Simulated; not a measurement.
A 85-atom cell of Na interstitial in beta Si3N4, charge +1, off equilibrium (a step of a relaxation). The numbers are results of PBE, PAW (plane waves to 420 eV), not measurements. 2×2×2 shifted k-points, no spin polarisation. The relaxation began from host sites, with small random moves. Other starts of this defect can end lower.

```
85
Lattice="7.664 0.000 0.000 0.000 13.274 0.000 0.000 0.000 8.780" Properties=species:S:1:pos:R:3 pbc="T T T"
Si     0.194     2.693     0.788
Si     1.390     5.481     0.739
Si     1.613     8.166     2.195
Si     2.183    11.779     0.744
Si     2.431     1.194     2.245
Si     3.621     3.948     2.200
Si     4.038     9.335     0.733
Si     5.237    12.067     0.767
Si     5.384     1.553     2.215
Si     6.051     5.100     0.728
Si     6.282     7.799     2.192
Si     7.390    10.573     2.207
N      0.008     4.425     0.727
N     -0.005     8.846     2.188
N      0.991     2.233     2.177
N      1.395    11.340     2.167
N      1.414     6.428     2.198
N      2.387     0.196     0.677
N      2.456     8.629     0.732
N      2.803     4.439     0.736
N      3.837     2.216     2.202
N      3.840    11.062     0.728
N      4.858     8.835     2.192
N      5.213     4.660     2.197
N      5.304    13.041     2.207
N      6.250     6.835     0.731
N      6.321     1.992     0.776
N      6.591    11.046     0.715
Si     0.222     2.692     3.654
Si     1.389     5.467     3.656
Si     1.599     8.167     5.116
Si     2.228    11.743     3.667
Si     2.445     1.159     5.113
Si     3.613     3.950     5.121
Si     4.048     9.328     3.651
Si     5.224    12.113     3.649
Si     5.446     1.534     5.123
Si     6.063     5.111     3.657
Si     6.273     7.803     5.114
Si     7.455    10.585     5.120
N      0.009     4.424     3.659
N      0.000     8.853     5.113
N      1.022     2.196     5.126
N      1.390    11.286     5.117
N      1.428     6.433     5.116
N      2.404     0.199     3.656
N      2.456     8.617     3.658
N      2.803     4.455     3.663
N      3.833     2.209     5.113
N      3.839    11.064     3.654
N      4.862     8.835     5.125
N      5.210     4.645     5.127
N      5.258    13.075     5.117
N      6.236     6.843     3.652
N      6.278     1.983     3.650
N      6.632    11.092     3.659
Si     0.182     2.738     6.558
Si     1.383     5.475     6.590
Si     1.598     8.169     8.043
Si     2.283    11.738     6.605
Si     2.493     1.192     8.041
Si     3.620     3.946     8.056
Si     4.054     9.329     6.581
Si     5.278    12.092     6.584
Si     5.393     1.494     8.046
Si     6.058     5.112     6.585
Si     6.271     7.793     8.041
Si     7.404    10.556     8.082
N     -0.006     4.418     6.587
N     -0.009     8.851     8.049
N      1.064     2.146     8.068
N      1.442    11.289     8.037
N      1.423     6.428     8.040
N      2.431     0.238     6.539
N      2.447     8.621     6.576
N      2.804     4.438     6.583
N      3.839     2.210     8.044
N      3.841    11.063     6.587
N      4.855     8.823     8.055
N      5.208     4.657     8.046
N      5.299    13.107     8.055
N      6.244     6.833     6.581
N      6.222     1.977     6.579
N      6.618    11.060     6.532
Na     0.009     0.056     0.018
```

Task: Which atoms (counted from 1) feel the largest forces, and how much energy is released by the end of this relaxation?

Result: 
| atom | Fx | Fy | Fz | size (eV/Å) |
|---|---|---|---|---|
| Si1 | 0.89 | 2.14 | -2.35 | 3.30 |
| Si4 | 2.79 | -1.58 | -0.49 | 3.25 |
| Si65 | 0.83 | 2.95 | 0.11 | 3.06 |
| N81 | 0.28 | -2.93 | 0.58 | 3.00 |
| Si68 | 1.60 | -0.98 | -2.31 | 2.97 |
| N15 | 2.03 | -1.56 | 1.44 | 2.94 |
Relaxation lowers the energy by 1.65 eV.
